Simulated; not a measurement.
Structure of liquid or glassy (it is in mid-quench) IGZO (In₆Ga₁₂Zn₆O₃₃) (periodic cell): The frame is taken from the quench, at a set temperature of 1667 K (mean kinetic temperature of the ramp that ends there 1639 K), run with the CHGNet potential and a short-range wall. O atoms were pushed apart under 1.9 Å during the dynamics, to hinder bonds among them. The volume is set by the preparation, not predicted. It is a model cell: composition and starting density were chosen by hand, and all elements were melted together. The stretch lasted under a few ps.

```yaml
crystal:
  lattice:
    - [8.88261, 0.00000, 0.00000]
    - [0.00000, 8.88261, 0.00000]
    - [0.00000, 0.00000, 8.88261]
  atoms:
    - { symbol: In, position: [0.03503, 0.32787, 0.93536] }
    - { symbol: In, position: [0.24586, 0.17311, 0.54314] }
    - { symbol: In, position: [0.85994, 0.60910, 0.91295] }
    - { symbol: In, position: [0.56837, 0.95835, 0.22149] }
    - { symbol: In, position: [0.30548, 0.31729, 0.24681] }
    - { symbol: In, position: [0.84583, 0.06166, 0.56089] }
    - { symbol: Ga, position: [0.87936, 0.96826, 0.94919] }
    - { symbol: Ga, position: [0.06192, 0.58200, 0.21208] }
    - { symbol: Ga, position: [0.07254, 0.79309, 0.56231] }
    - { symbol: Ga, position: [0.38715, 0.09357, 0.93002] }
    - { symbol: Ga, position: [0.20212, 0.93100, 0.25619] }
    - { symbol: Ga, position: [0.96841, 0.25722, 0.30131] }
    - { symbol: Ga, position: [0.54225, 0.60711, 0.79135] }
    - { symbol: Ga, position: [0.70869, 0.71679, 0.48325] }
    - { symbol: Ga, position: [0.66094, 0.58715, 0.18833] }
    - { symbol: Ga, position: [0.70893, 0.27229, 0.79215] }
    - { symbol: Ga, position: [0.58774, 0.30446, 0.42336] }
    - { symbol: Ga, position: [0.38996, 0.85236, 0.58642] }
    - { symbol: Zn, position: [0.67406, 0.27264, 0.07879] }
    - { symbol: Zn, position: [0.42893, 0.67470, 0.08314] }
    - { symbol: Zn, position: [0.27010, 0.46196, 0.73727] }
    - { symbol: Zn, position: [0.22656, 0.82919, 0.89817] }
    - { symbol: Zn, position: [0.91732, 0.86350, 0.24605] }
    - { symbol: Zn, position: [0.95614, 0.38888, 0.58703] }
    - { symbol: O, position: [0.31736, 0.97513, 0.73073] }
    - { symbol: O, position: [0.34131, 0.96444, 0.40729] }
    - { symbol: O, position: [0.56353, 0.74216, 0.64215] }
    - { symbol: O, position: [0.71937, 0.91888, 0.40962] }
    - { symbol: O, position: [0.38825, 0.93505, 0.04606] }
    - { symbol: O, position: [0.63718, 0.52372, 0.40438] }
    - { symbol: O, position: [0.37183, 0.35108, 0.49400] }
    - { symbol: O, position: [0.33900, 0.63626, 0.88223] }
    - { symbol: O, position: [0.06172, 0.54267, 0.98887] }
    - { symbol: O, position: [0.26842, 0.68969, 0.57753] }
    - { symbol: O, position: [0.04429, 0.01825, 0.56137] }
    - { symbol: O, position: [0.88227, 0.30062, 0.11733] }
    - { symbol: O, position: [0.10320, 0.76962, 0.34380] }
    - { symbol: O, position: [0.07407, 0.45541, 0.38064] }
    - { symbol: O, position: [0.64112, 0.69900, 0.94016] }
    - { symbol: O, position: [0.11290, 0.30931, 0.68693] }
    - { symbol: O, position: [0.86673, 0.67250, 0.15814] }
    - { symbol: O, position: [0.48306, 0.18107, 0.28107] }
    - { symbol: O, position: [0.25924, 0.55730, 0.18738] }
    - { symbol: O, position: [0.14568, 0.16023, 0.33249] }
    - { symbol: O, position: [0.56402, 0.44220, 0.11347] }
    - { symbol: O, position: [0.62715, 0.17563, 0.62025] }
    - { symbol: O, position: [0.88708, 0.16404, 0.84182] }
    - { symbol: O, position: [0.26756, 0.25223, 0.99980] }
    - { symbol: O, position: [0.76485, 0.99642, 0.12190] }
    - { symbol: O, position: [0.07920, 0.94957, 0.10097] }
    - { symbol: O, position: [0.58560, 0.14882, 0.91569] }
    - { symbol: O, position: [0.86941, 0.44408, 0.75667] }
    - { symbol: O, position: [0.79563, 0.28268, 0.44394] }
    - { symbol: O, position: [0.52549, 0.74242, 0.25047] }
    - { symbol: O, position: [0.89711, 0.71414, 0.54328] }
    - { symbol: O, position: [0.98446, 0.82978, 0.81138] }
    - { symbol: O, position: [0.51886, 0.40288, 0.78906] }
```

Calculation: PBE, scalar-relativistic without spin-orbit coupling (plane waves to 420 eV, PAW). Sampling: the zone centre alone; Fermi-Dirac width 0.1 eV; no spin polarisation.

Problem. What static pressure (without the ions' kinetic part) does the frame have on this sampling and cutoff?

Solution. 8.40 GPa

Problem. Give the forces on the atoms.

Solution. 
```json
[
 {"atom": "In1", "Fx": "1.82", "Fy": "-2.84", "Fz": "-0.83"},
 {"atom": "In2", "Fx": "0.03", "Fy": "-2.61", "Fz": "2.17"},
 {"atom": "In3", "Fx": "-0.29", "Fy": "3.50", "Fz": "-0.64"},
 {"atom": "In4", "Fx": "-1.51", "Fy": "1.74", "Fz": "0.77"},
 {"atom": "In5", "Fx": "-0.42", "Fy": "3.50", "Fz": "-1.80"},
 {"atom": "In6", "Fx": "-7.22", "Fy": "1.28", "Fz": "0.62"},
 {"atom": "Ga7", "Fx": "1.36", "Fy": "0.66", "Fz": "-0.70"},
 {"atom": "Ga8", "Fx": "-0.37", "Fy": "0.47", "Fz": "0.85"},
 {"atom": "Ga9", "Fx": "2.37", "Fy": "0.19", "Fz": "0.27"},
 {"atom": "Ga10", "Fx": "0.01", "Fy": "2.35", "Fz": "-2.20"},
 {"atom": "Ga11", "Fx": "1.63", "Fy": "0.78", "Fz": "0.83"},
 {"atom": "Ga12", "Fx": "-1.25", "Fy": "2.54", "Fz": "0.20"},
 {"atom": "Ga13", "Fx": "-1.91", "Fy": "-1.27", "Fz": "0.06"},
 {"atom": "Ga14", "Fx": "-1.73", "Fy": "-1.01", "Fz": "0.26"},
 {"atom": "Ga15", "Fx": "2.73", "Fy": "2.12", "Fz": "3.26"},
 {"atom": "Ga16", "Fx": "-2.71", "Fy": "0.56", "Fz": "-1.79"},
 {"atom": "Ga17", "Fx": "-1.25", "Fy": "0.88", "Fz": "2.40"},
 {"atom": "Ga18", "Fx": "0.95", "Fy": "-0.85", "Fz": "-1.01"},
 {"atom": "Zn19", "Fx": "-0.64", "Fy": "-1.62", "Fz": "0.25"},
 {"atom": "Zn20", "Fx": "-2.97", "Fy": "-1.16", "Fz": "-1.57"},
 {"atom": "Zn21", "Fx": "1.20", "Fy": "0.80", "Fz": "-0.31"},
 {"atom": "Zn22", "Fx": "-1.12", "Fy": "-0.31", "Fz": "-0.51"},
 {"atom": "Zn23", "Fx": "-1.20", "Fy": "0.82", "Fz": "0.45"},
 {"atom": "Zn24", "Fx": "-0.42", "Fy": "1.69", "Fz": "-4.41"},
 {"atom": "O25", "Fx": "-0.32", "Fy": "2.08", "Fz": "1.86"},
 {"atom": "O26", "Fx": "0.96", "Fy": "-0.19", "Fz": "0.91"},
 {"atom": "O27", "Fx": "0.75", "Fy": "1.32", "Fz": "-1.61"},
 {"atom": "O28", "Fx": "0.59", "Fy": "-0.21", "Fz": "0.01"},
 {"atom": "O29", "Fx": "-0.60", "Fy": "-2.08", "Fz": "1.96"},
 {"atom": "O30", "Fx": "0.91", "Fy": "0.66", "Fz": "-0.38"},
 {"atom": "O31", "Fx": "1.40", "Fy": "0.62", "Fz": "-0.70"},
 {"atom": "O32", "Fx": "0.12", "Fy": "0.29", "Fz": "-0.68"},
 {"atom": "O33", "Fx": "0.50", "Fy": "0.67", "Fz": "0.35"},
 {"atom": "O34", "Fx": "-2.56", "Fy": "-0.26", "Fz": "0.98"},
 {"atom": "O35", "Fx": "5.17", "Fy": "-2.25", "Fz": "-0.04"},
 {"atom": "O36", "Fx": "0.71", "Fy": "0.11", "Fz": "0.83"},
 {"atom": "O37", "Fx": "-0.86", "Fy": "0.52", "Fz": "-0.86"},
 {"atom": "O38", "Fx": "-2.03", "Fy": "-2.24", "Fz": "-0.23"},
 {"atom": "O39", "Fx": "1.92", "Fy": "0.29", "Fz": "1.29"},
 {"atom": "O40", "Fx": "2.93", "Fy": "-0.16", "Fz": "1.70"},
 {"atom": "O41", "Fx": "-1.27", "Fy": "-1.26", "Fz": "0.56"},
 {"atom": "O42", "Fx": "2.89", "Fy": "-0.56", "Fz": "-0.60"},
 {"atom": "O43", "Fx": "2.61", "Fy": "-0.99", "Fz": "-0.08"},
 {"atom": "O44", "Fx": "-0.64", "Fy": "-0.80", "Fz": "-1.91"},
 {"atom": "O45", "Fx": "-1.88", "Fy": "-1.62", "Fz": "-1.12"},
 {"atom": "O46", "Fx": "0.81", "Fy": "-0.79", "Fz": "-0.48"},
 {"atom": "O47", "Fx": "-0.19", "Fy": "-2.05", "Fz": "0.10"},
 {"atom": "O48", "Fx": "-0.89", "Fy": "0.01", "Fz": "0.06"},
 {"atom": "O49", "Fx": "2.19", "Fy": "-0.04", "Fz": "-1.18"},
 {"atom": "O50", "Fx": "-1.39", "Fy": "0.03", "Fz": "-2.07"},
 {"atom": "O51", "Fx": "0.59", "Fy": "-0.39", "Fz": "1.18"},
 {"atom": "O52", "Fx": "-2.99", "Fy": "-0.19", "Fz": "2.22"},
 {"atom": "O53", "Fx": "4.00", "Fy": "-1.15", "Fz": "-1.43"},
 {"atom": "O54", "Fx": "0.78", "Fy": "-0.81", "Fz": "0.83"},
 {"atom": "O55", "Fx": "-1.31", "Fy": "-1.73", "Fz": "0.64"},
 {"atom": "O56", "Fx": "-0.57", "Fy": "0.11", "Fz": "1.88"},
 {"atom": "O57", "Fx": "0.57", "Fy": "0.88", "Fz": "-0.59"}
]
```
(forces in eV/Å)
